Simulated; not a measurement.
## Cu3N, alloy series

The reference is Cu₃N (space group Pm-3m, No. 221).

```yaml
crystal:
  lattice:
    - [3.76491, 0.00000, 0.00000]
    - [0.00000, 3.76491, 0.00000]
    - [0.00000, 0.00000, 3.76491]
  atoms:
    - { symbol: N, position: [0.00000, 0.00000, 0.00000] }
    - { symbol: Cu, position: [0.50000, 0.00000, 0.00000] }
    - { symbol: Cu, position: [0.00000, 0.00000, 0.50000] }
    - { symbol: Cu, position: [0.00000, 0.50000, 0.00000] }
```

The other end (x = 1) is Cu$_{3}$P in the anti-ReO3 type structure (space group Pm-3m, No. 221; a hypothetical phase, not in the database extracts checked): 20.12 Å³/atom, gap 0.39 eV; this end may not be an ambient phase.

P replaces a fraction x of N; each row is one arrangement (x, atoms in the cell, starting space group or random), fully relaxed.

All numbers come from PBEsol (PAW, scalar-relativistic without spin-orbit coupling).

### Question
Only one of these has a band gap. Which?
(A) x(P) = 0.333, 12 atoms, P-3m1
(B) x(P) = 0.667, 12 atoms, Cmmm
(C) x(P) = 0.5, 8 atoms, P4/mmm (arrangement A)

### Answer
C, x(P) = 0.5, 8 atoms, P4/mmm (arrangement A). Computed: x(P) = 0.333, 12 atoms, P-3m1: zero; x(P) = 0.667, 12 atoms, Cmmm: zero; x(P) = 0.5, 8 atoms, P4/mmm (arrangement A): 0.18 eV

These are small ordered cells, not random alloys; other orderings at the same x differ. Whether these cells are dynamically stable was not tested. The final runs are not spin-polarised. Cu9P2N has a high density of states at the Fermi level and may be magnetic at this level. Under x(P) = 0.667, 12 atoms, Cmmm the cell changed shape so far that it is another structure. Gaps under 0.05 eV, about the width of the smearing, are given as zero. The zero or small gap of Cu9PN2, Cu3N and Cu6PN can change with the level of theory.
